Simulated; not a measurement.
Subject: the energy of one form of SiNF over another. The value is E(A) − E(B), in meV per atom.

A: SiNF (Pmn2₁), 6 atoms in the cell; this is a structure built by hand that this text hasn't matched to a measured one, k-point mesh 12×8×6 on the run's own vectors.
```xyz
6
Lattice="-2.9084 0.0000 0.0000 0.0000 0.0000 -4.8454 0.0000 -5.0242 0.0000" Properties=species:S:1:pos:R:3 pbc="T T T"
Si     0.0000    -3.0649    -0.0478
N     -1.4542    -2.6110    -0.8643
F      0.0000    -4.6567     0.1045
Si    -1.4542    -1.9593    -2.4705
N      0.0000    -2.4132    -3.2870
F     -1.4542    -0.3674    -2.3182
```

B: SiNF (P1), 9 atoms in the cell; this is a structure built by hand that this text hasn't matched to a measured one, k-point mesh 8×8×6 on the run's own vectors.
```
CELL_PARAMETERS angstrom
      4.78983     0.34357     0.03483
      2.68142     4.85796     0.03161
      0.07992     0.08608     5.40615
ATOMIC_POSITIONS crystal
  Si 0.03908 0.44295 0.22204
  Si 0.28525 0.56696 0.66813
  Si 0.62288 0.02912 0.45218
  N  0.35749 0.11233 0.23008
  F  0.05977 0.61980 0.94651
  N  0.61243 0.23966 0.66395
  F  0.69196 0.48867 0.15526
  F  0.35377 0.81399 0.71510
  N  0.97736 0.68652 0.44675
```

Computed with an electronic-structure code (plane waves, PAW), the program's default PAW set, cutoff 420 eV, 500 eV for r2SCAN. The structures are at rest with PBE+D3(BJ); other levels are single points on them. HSE06 runs on coarser k-point meshes, mended by the PBE difference between the two meshes. Neutral cells; Fermi-Dirac smearing of at most 0.05 eV in the solids, energies taken to zero width. The lattices are those relaxed with PBE+D3(BJ), so at other levels the solids can be strained, which adds to the spread. A dispersion term (D3(BJ), or D4 for r2SCAN) was computed beside these levels and is taken off wherever the name lacks it. Nuclei at rest; no vibrational terms. No structure search was made; lower ones may exist. No phonons were computed, so A may be unstable once its symmetry is let go; B (P1) has no symmetry to lose.

What value does r2SCAN+D4 give?

-431 meV/atom for A less B, so SiNF (Pmn2₁) (A) lies lower.

What do the other levels give, and how wide is the spread?


```
Functional  value (meV/atom)  less r2SCAN+D4
----------  ----------------  --------------
PBE                     -393              38
PBE+D3(BJ)              -408              23
HSE06                   -430               1
```

The levels shown span 38 meV/atom, from r2SCAN+D4 (-431) to PBE (-393).

The program is an electronic-structure code.
